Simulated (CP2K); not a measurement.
CP2K run on MgAl2Si2 (P-3m1, 5 atoms in the cell): self-consistent single point.

Method of the run: PBEsol, GPW, DZVP-MOLOPT-SR-GTH basis, GTH-PBE potentials (GTH_POTENTIALS) in CP2K.

```
CELL_PARAMETERS angstrom
      4.08338     0.00000     0.00000
     -2.04169     3.53631     0.00000
      0.00000     0.00000     6.67946
ATOMIC_POSITIONS crystal
  Mg 0.00000 0.00000 0.00000
  Al 0.33333 0.66667 0.63470
  Al 0.66667 0.33333 0.36530
  Si 0.33333 0.66667 0.24367
  Si 0.66667 0.33333 0.75633
```

Reference input (self-consistent single point, DFT PBEsol, GPW, DZVP-MOLOPT-SR-GTH basis, GTH-PBE potentials (GTH_POTENTIALS)): CUTOFF = 1000 Ry; REL_CUTOFF = 50 Ry; SMEAR/METHOD = MARZARI_VANDERBILT; SIGMA = 0.1 eV; KPOINTS/SCHEME = MACDONALD 8 8 4 0.0625 0.0625 0.125; XC_FUNCTIONAL = PBE:PBESOL; Mg/BASIS_SET = DZVP-MOLOPT-SR-GTH-q10; Mg/POTENTIAL = GTH-PBE-q10; Al/BASIS_SET = DZVP-MOLOPT-SR-GTH-q3; Al/POTENTIAL = GTH-PBE-q3; Si/BASIS_SET = DZVP-MOLOPT-SR-GTH-q4; Si/POTENTIAL = GTH-PBE-q4. This run's input differs from it in these lines:

```diff
@@ -36,3 +36,3 @@
         METHOD MARZARI_VANDERBILT
-        SIGMA [eV] 0.1
+        SIGMA [eV] 0.03
       &END SMEAR
@@ -40,3 +40,3 @@
     &KPOINTS
-      SCHEME MACDONALD 8 8 4 0.0625 0.0625 0.125
+      SCHEME MACDONALD 6 6 4 0.08333333333 0.08333333333 0.125
     &END KPOINTS
```

Log, with long lists cut:

```
 SCF WAVEFUNCTION OPTIMIZATION

  Step     Update method      Time    Convergence         Total energy    Change
     1 NoMix/Diag. 0.30E+00      -     1.79974054       -75.5904577689 -7.56E+01
     2 Broy./Diag. 0.30E+00      -     0.01654019       -75.4403192957  1.50E-01
     3 Broy./Diag. 0.30E+00      -     0.07645195       -75.0574781655  3.83E-01
     4 Broy./Diag. 0.30E+00      -     0.00637757       -75.1161525053 -5.87E-02
     5 Broy./Diag. 0.30E+00      -     0.02031579       -75.1717066605 -5.56E-02
     6 Broy./Diag. 0.30E+00      -     0.00245199       -75.1478208065  2.39E-02
   [... 11 lines left out ...]
    18 Broy./Diag. 0.30E+00      -     0.00002917       -75.1255315742 -1.70E-06
    19 Broy./Diag. 0.30E+00      -     0.00001349       -75.1255333000 -1.73E-06
    20 Broy./Diag. 0.30E+00      -     0.00000605       -75.1255352991 -2.00E-06
    21 Broy./Diag. 0.30E+00      -     0.00000076       -75.1255358521 -5.53E-07
  *** SCF run converged in    21 steps ***

  Overlap energy of the core charge distribution:               0.00000000000110
  Self energy of the core charge distribution:               -178.14648173511179
  Core Hamiltonian energy:                                     49.74047560849129
  Hartree energy:                                              65.70396818290787
  Exchange-correlation energy:                                -12.42347833308074
  Smearing free energy correction:                             -0.00001957535654
  Fermi energy:                                                 0.21915049379095

  Total energy:                                               -75.12553585214675

 ENERGY| Total FORCE_EVAL ( QS ) energy [hartree]            -75.125535906949409

 FORCES| Atomic forces [hartree/bohr]
   [... lines left out ...]

 STRESS| Analytical stress tensor [bar]
 STRESS|                        x                   y                   z
 STRESS|      x        3.00756666042E+03  -1.95188822645E+02   6.25087630494E+00
 STRESS|      y       -1.95188822645E+02   2.78145166880E+03  -3.26562197806E+00
 STRESS|      z        6.25087630494E+00  -3.26562197806E+00  -5.52663378700E+03
 STRESS| 1/3 Trace                                             8.74615140725E+01
```

The run converged in 21 iterations. Against the reference run the free energy goes up by 7.3 meV/atom, the pressure stays near 0.01 GPa while the zz stress (positive for compression) goes from -0.11 to -0.55 GPa and the largest force goes from 0.124 to 0.062 eV/Å.

The starting cell comes from a database of computed structures (which also holds hypothetical and non-ambient phases and stackings), without a prior relaxation at this level. Values carry the incompleteness of an atom-centred basis. The potentials were made for another functional than the one used.

Cost on one core of a shared machine: roughly 90 s.
